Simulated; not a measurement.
Base system: Nb$_{2}$O$_{5}$ (space group C2/m, No. 12; a cell from a computed database, its experimental status unchecked).

```
CELL_PARAMETERS angstrom
      6.48661    -1.92222     0.00000
      6.48661     1.92222     0.00000
     -0.04523     0.00000     4.02868
ATOMIC_POSITIONS crystal
  Nb 0.85385 0.85385 0.93223
  Nb 0.14615 0.14615 0.06777
  O  0.85233 0.85233 0.49103
  O  0.14767 0.14767 0.50897
  O  0.00000 0.00000 0.00000
  O  0.68464 0.68464 0.00387
  O  0.31536 0.31536 0.99613
```

Cartesian axes are those of the cell as printed.

Level of theory: PBE (plane waves to 420 eV, PAW, no spin-orbit coupling), earlier PAW set.

Perturbation: an isotropic linear strain of −0.55 %, atoms relaxed at fixed cell.

**Question.** Predict the stress tensor and what it implies for the stiffness.

**Answer.** Stress of the strained cell less that of the base (GPa, compression positive):
```
   2.77    0.00   -0.02
   0.00    2.82    0.00
  -0.02    0.00    1.84
```

Then B = −ΔP/(ΔV/V₀) with ΔV/V₀ = -0.0164 gives secant stiffness values (nonlinear terms included at this strain): B (at held cell shape, above the free-shape value) ≈ 151 GPa.

No phonon test of stability was made.

The program is a first-principles code.
